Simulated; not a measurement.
The complex Mo vacancy + F interstitial in bcc Mo (the Mo site; off centre in the vacancy) and its isolated parts, neutral cells.

These are PBE, PAW (plane waves to 420 eV) values and carry that method's errors. Set-up: 54-site cell; 4×4×4 shifted k-points; finite-size errors of tenths of an eV; the relaxation kept the symmetry of the starting site.

| defect | charge | E_f, elements as references (eV) |
|---|---|---|
| Mo vacancy | 0 | 2.96 |
| F interstitial | 0 | 1.78 |

Question: Is the complex bound against its isolated parts, and by how much?

Answer: The complex has E_f = 1.26 eV: 2.96 + 1.78 − (1.26) = 3.48 eV, bound.
